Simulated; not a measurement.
BN (monolayer of hexagonal BN), cut as (5,0) nanotube; geometry relaxed with PBE. The relaxation kept the symmetry of its start, so a lower minimum of less symmetry isn't excluded. With PBE the gap on the k-mesh of the run is 2.22 eV. k-points: Γ-centred 1×1×11 mesh; occupations: Fermi-Dirac, 0.020 eV; spin polarisation not allowed. Spin-orbit coupling is left out.

Problem. What gap does HSE06 give on the same geometry and mesh?

Solution. 3.52 eV, wider by 1.30 eV.
